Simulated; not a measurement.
Base system: Mg$_{2}$Ge in the anti-fluorite structure (space group Fm-3m, No. 225; a = 6.4212 Å).

The change: every lattice vector is shortened by 0.13 %; the atoms relax in the strained cell.

Levels (PAW, earlier PAW set): PBE (420 eV, no SOC); HSE06+SOC (420 eV, noncollinear with spin-orbit coupling).

The geometry is relaxed with PBE.

| Property | Result |
|---|---|
| PBE band gap | 0.16 eV |
| PBE valence-band top at Γ | 0.00, 0.00, 0.00 eV |

Task: How does going to HSE06+SOC change the band gap and valence-band top at Γ?

Result: The band gap rises by 0.30 eV, from 0.16 eV to 0.46 eV; the valence-band top at Γ (three highest Kramers pairs, from the VBM) changes from 0.00, 0.00, 0.00 eV to 0.00, 0.00, -0.21 eV. The threefold valence maximum splits by Δso ≈ 0.21 eV.

Single points use the geometry relaxed with PBE. HSE06 was sampled on its mesh, a few special points and the semilocal edge points, so its gap is an upper bound. The spin-orbit shifts are approximate. Stability against distortions was not tested. A zero or small gap of Mg2Ge can be the functional's error rather than a property of the material.
